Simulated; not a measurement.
The parent structure is Hf in the hcp (Mg type) structure (space group P6_3/mmc, No. 194; a = 3.2040 Å, c = 5.0726 Å; relaxed with 0.1 eV smearing). Axes: x lies along a and z along c of the hexagonal cell.

All numbers come from PBE (PAW, without spin-orbit coupling).

Strains are applied to the cell and any free atomic positions relax.

One change was made to it. Results:

The energy grows by 2.7 meV/atom; the pressure (mean of the normal stresses, compression positive) goes from zero to -1.5 GPa.

Question: Which change produced these results?
A) uniaxial strain ε_xx = +1.00 %
B) uniaxial strain ε_xx = −2.00 %
C) uniaxial strain ε_xx = +1.50 %
D) uniaxial strain ε_xx = +0.50 %

Answer: C, uniaxial strain ε_xx = +1.50 %. For comparison, the energy relative to the base in the other runs: uniaxial strain ε_xx = +1.00 % gives +1.2 meV/atom; uniaxial strain ε_xx = −2.00 % gives +5.1 meV/atom; uniaxial strain ε_xx = +0.50 % gives +0.3 meV/atom.

No phonon test of stability was made. The final runs are not spin-polarised.
